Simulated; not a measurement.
A slab of composition GeH (8 atoms a cell, 10.2 Å from the lowest to the highest atom), a constructed model, named by its composition alone, at the in-plane lattice given

The numbers are results of r2SCAN, at the PBE geometry (plane waves to 500 eV, PAW), not measurements.

Set-up: 8 atoms; mesh 6x6x1; 0.025 eV smearing; dipole correction on; single point; on the structure that PBE left; no spin, no spin-orbit, no U.

End structure:

```yaml
crystal:
  lattice:
    - [4.06000, 0.00000, 0.00000]
    - [2.03000, 3.51606, 0.00000]
    - [0.00000, 0.00000, 27.00000]
  atoms:
    - { symbol: Ge, position: [0.00000, 0.00000, 0.34741] }
    - { symbol: Ge, position: [0.33333, 0.33333, 0.37480] }
    - { symbol: H, position: [0.00000, 0.00000, 0.28997] }
    - { symbol: H, position: [0.33333, 0.33333, 0.43227] }
    - { symbol: Ge, position: [0.33333, 0.33333, 0.58446] }
    - { symbol: Ge, position: [0.66667, 0.66667, 0.61185] }
    - { symbol: H, position: [0.33333, 0.33333, 0.52699] }
    - { symbol: H, position: [0.66667, 0.66667, 0.66929] }
```

```yaml
gap_of_the_slab_on_its_k_mesh: 1.31 eV
highest_filled_level_below_the_top_vacuum_level: 5.09 eV
cost: roughly 22 core-seconds
```
